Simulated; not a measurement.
## What uniaxial strain ε_xx = −1.09 % does to BeS

The reference is BeS in the zinc blende structure (space group F-43m, No. 216; a = 4.8686 Å). Axes: x, y, z lie along the cube axes.

The change: the cell is compressed by 1.09 % along x with no lateral relaxation; the atoms relax in the strained cell.

Computed with r2SCAN (PAW; 500 eV plane waves; no spin-orbit coupling). Γ-centred 12×12×12 mesh, Fermi–Dirac width 0.05 eV.

```csv
quantity,base,changed,shift
volume per atom,14.42 Å³,14.27 Å³,-0.157 Å³
space group,F-43m (No. 216),I-4m2 (No. 119),–
shortest interatomic distance,2.108 Å,2.101 Å,-0.0076 Å
energy relative to the base (free energy F),0 meV/atom,+0.9 meV/atom,+0.9 meV/atom
"pressure (mean of the normal stresses, compression positive)",0.00 GPa,1.09 GPa,+1.09 GPa
band gap,3.59 eV,3.47 eV,-0.12 eV
gap character,"indirect, Γ → X","indirect, Γ → M",–
smallest direct gap,6.22 eV,6.18 eV,-0.04 eV
electron mass,"0.79 mₑ along k, 0.29 mₑ across (at X)","0.77 mₑ along k, 0.29 mₑ across (at M)",–
"valence-band top at Γ (three highest levels, from the VBM)","0.00, 0.00, 0.00 eV","0.00, -0.06, -0.06 eV",–
"stress (xx, yy, zz, yz, xz, xy; compression positive)",–,"(1.82, 0.73, 0.73, 0.00, 0.00, 0.00) GPa",–
```

Final structure:

```xyz
2
Lattice="0.0000 2.4343 2.4343 2.4077 0.0000 2.4343 2.4077 2.4343 0.0000" Properties=species:S:1:pos:R:3 pbc="T T T"
S      3.6116     3.6514     3.6514
Be     0.0000     0.0000     0.0000
```

Masses are band curvatures over ±0.01 Å⁻¹ around the edge. Along k means along the line from Γ to the band edge. No phonon test of stability was made. k-point labels follow each cell's own Brillouin zone.
